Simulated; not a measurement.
zinc blende HgSe, (111) cell, on its own PBE lattice.

```
CELL_PARAMETERS angstrom
      4.42679     0.00000     0.00000
     -2.21340     3.83371     0.00000
      0.00000     0.00000    10.84241
ATOMIC_POSITIONS crystal
  Hg 0.00000 0.00000 0.00000
  Se 0.00000 0.00000 0.25000
  Hg 0.33333 0.66667 0.33334
  Se 0.33333 0.66667 0.58333
  Hg 0.66667 0.33333 0.66667
  Se 0.66667 0.33333 0.91666
```

Values marked by level come from PBE (plane waves to 420 eV, PAW); PBE with spin-orbit coupling (plane waves to 420 eV, PAW); HSE06 (plane waves to 420 eV, PAW). Geometries and values that name no level are of the first. Values not marked SOC have no spin–orbit coupling. Its k-point mesh 9×9×3, Fermi–Dirac width 0.01 eV. HSE06 ran on meshes of its own (6×6×2); its edges and gaps are taken over the mesh and over extra points off it, mostly where PBE has its edges.

All levels ran on one geometry.

```csv
level,mesh,gap (eV),valence edge over the mean potential (eV),conduction edge (eV)
PBE,9×9×3,under 0.05,–,–
HSE06,6×6×2,[?],–,–
PBE+SOC,9×9×3,under 0.05,–,–
```

**Question.** Some entries are withheld; supply them.

**Answer.** 
- HSE06, gap (eV): under 0.05
